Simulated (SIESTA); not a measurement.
```yaml
crystal:
  lattice:
    - [6.25855, 0.00000, 0.00000]
    - [0.00000, 8.85093, 0.00000]
    - [0.00000, 0.00000, 16.21270]
  atoms:
    - { symbol: Cs, position: [0.00000, 0.66197, 0.56824] }
    - { symbol: Pb, position: [0.50000, 0.16197, 0.56824] }
    - { symbol: I, position: [0.50000, 0.91197, 0.43176] }
    - { symbol: I, position: [0.50000, 0.41197, 0.43176] }
    - { symbol: I, position: [0.00000, 0.16197, 0.56824] }
```

Computed with GGA PBE, numerical atomic orbitals DZP, PseudoDojo PBE standard norm-conserving potentials (rewritten from UPF to PSML) (SIESTA).

The set-up and first iterations of a SIESTA log for a (110) slab of CsPbI3 (cut from a parent of space group no. 221; 5 atoms in the cell):

```
reinit: Reading from file input.fdf

reinit: System Name: CsPbI3
reinit: System Label: cspbi3

coor:   Atomic-coordinates input format  =     Fractional

siesta: Atomic coordinates (Bohr) and species
siesta:      0.00000  11.07203  17.40949  1        1
siesta:      5.91347   2.70912  17.40949  2        2
siesta:      5.91347  15.25349  13.22807  3        3
siesta:      5.91347   6.89057  13.22807  3        4
siesta:      0.00000   2.70912  17.40949  3        5

siesta: System type = slab

initatomlists: Number of atoms, orbitals, and projectors:      5    66   140

siesta: ******************** Simulation parameters ****************************
redata: Spin configuration                          = none
redata: Time-Reversal Symmetry                      = T
redata: Number of Atomic Species                    =        3
redata: Mesh Cutoff                                 =   300.0000 Ry
   [... lines left out ...]
diag: Use parallel 2D distribution                  =   F
diag: Parallel block-size                           = 64
diag: Parallel distribution                         =     1 x     1
diag: Used triangular part                          = Lower
diag: Absolute tolerance                            =  0.100E-15
diag: Orthogonalization factor                      =  0.100E-05
diag: Memory factor                                 =  1.0000

superc: Internal auxiliary supercell:     5 x     3 x     1  =      15
superc: Number of atoms, orbitals, and projectors:     75    990   2100

                        Begin FIRE opt. move =      0

superc: Internal auxiliary supercell:     5 x     3 x     1  =      15
superc: Number of atoms, orbitals, and projectors:     75    990   2100

outcell: Unit cell vectors (Ang):
        6.258550    0.000000    0.000000
        0.000000    8.850926    0.000000
        0.000000    0.000000   16.212697

outcell: Cell vector modules (Ang)   :    6.258550    8.850926   16.212697
outcell: Cell angles (23,13,12) (deg):     90.0000     90.0000     90.0000
outcell: Cell volume (Ang**3)        :    898.0855
new_DM -- step:     1
Initializing Density Matrix...

Attempting to read DM from file... Failed...
DM filled with atomic data:

InitMesh: MESH = 72 x 96 x 180 = 1244160
InitMesh: Mesh cutoff (required, used) =   300.000   325.137 Ry

stepf: Fermi-Dirac step function
        iscf     Eharris(eV)        E_KS(eV)     FreeEng(eV)     dDmax    Ef(eV) dHmax(eV)
   scf:    1    -3594.217879    -3589.549873    -3589.549873  0.875505 -4.386971  6.116667
   scf:    2    -3591.947134    -3590.971563    -3590.971563  0.072612 -3.296525  2.911130
   scf:    3    -3591.352068    -3591.271329    -3591.271329  0.062283 -3.923574  1.083785
   scf:    4    -3591.230126    -3591.289156    -3591.289156  0.030846 -2.663223  0.699902
   scf:    5    -3591.322833    -3591.324878    -3591.324878  0.023797 -2.771813  0.194923
```

Problem. The relaxation may take at most 40 FIRE moves, and its target for the largest force is 0.02 eV/Ang. How does the run end?

Solution. The relaxation ended unconverged: at the move limit of 40, the largest force was still 0.07 eV/Ang, above the target of 0.02 eV/Ang. It gives no final result for the task that was set. The log goes on, first with the forces at the starting geometry:

```
   [... 3 lines left out ...]
   scf:    9    -3591.327917    -3591.327913    -3591.327913  0.000474 -2.893075  0.000860
   scf:   10    -3591.327913    -3591.327913    -3591.327913  0.000039 -2.893024  0.000418
   scf:   11    -3591.327913    -3591.327913    -3591.327913  0.000041 -2.892705  0.000182
   scf:   12    -3591.327913    -3591.327913    -3591.327913  0.000006 -2.892663  0.000171
SCF Convergence by DM+H criterion
max |DM_out - DM_in|         :     0.0000057342
max |H_out - H_in|      (eV) :     0.0001714928
SCF cycle converged after 12 iterations

Using DM_out to compute the final energy and forces

siesta: E_KS(eV) =            -3591.3279

siesta: E_KS - E_eggbox =     -3591.3279

siesta: Atomic forces (eV/Ang):
     1    0.000000   -0.000030   -0.655039
     2   -0.000000   -0.000141   -1.417633
     3   -0.000000    0.225734    0.891046
     4   -0.000000   -0.225904    0.891201
     5    0.000000   -0.000013    0.290446
   Tot    0.000000   -0.000355    0.000021
   Max    1.417633
   Res    0.529988    sqrt( Sum f_i^2 / 3N )
   Max    1.417633    constrained

Stress tensor Voigt[x,y,z,yz,xz,xy] (kbar):       -1.04        6.15        7.21       -0.00       -0.00       -0.00
(Free)E + p*V (eV/cell)    -3593.6311
Target enthalpy (eV/cell)    -3591.3279
FIRE: No of elements:     15

                        Begin FIRE opt. move =     40
   [... lines left out ...]
outcell: Cell volume (Ang**3)        :    898.0855
        iscf     Eharris(eV)        E_KS(eV)     FreeEng(eV)     dDmax    Ef(eV) dHmax(eV)
siesta: FreeEng =     -3592.070261
   [... lines left out ...]
siesta:     0.000000    0.000001    0.000202

siesta: Cell volume =        898.085536 Ang**3

siesta: Pressure (static):
siesta:                Solid            Molecule  Units
siesta:          -0.00001014         -0.00000948  Ry/Bohr**3
siesta:          -0.00093130         -0.00087069  eV/Ang**3
siesta:          -1.49210541         -1.39500358  kBar

siesta: Electric dipole (a.u.)  =    0.000000   -0.000000    0.469441
siesta: Electric dipole (Debye) =    0.000000   -0.000000    1.193201
```

The starting cell has typed, rounded lattice constants, without a prior relaxation at this level. The slab is cut from that crystal, and its faces start unrelaxed. Its lattice was rescaled by up to half a per cent. Values carry the incompleteness of an atom-centred basis.

The run was DFT, GGA PBE, numerical atomic orbitals DZP, PseudoDojo PBE standard norm-conserving potentials (rewritten from UPF to PSML). Main settings of its input:

```
key                                      value
---------------------  -----------------------
XC.functional                              GGA
XC.authors                                 PBE
potentials             PseudoDojo PBE standard
PAO.BasisSize                              DZP
PAO.EnergyShift                        0.01 Ry
MeshCutoff                              300 Ry
kgrid.MonkhorstPack                      4 3 1
OccupationFunction                          FD
ElectronicTemperature                  0.01 eV
MaxSCFIterations                           150
SCF.Mixer.Method                         Pulay
SCF.Mixer.Weight                           0.2
```
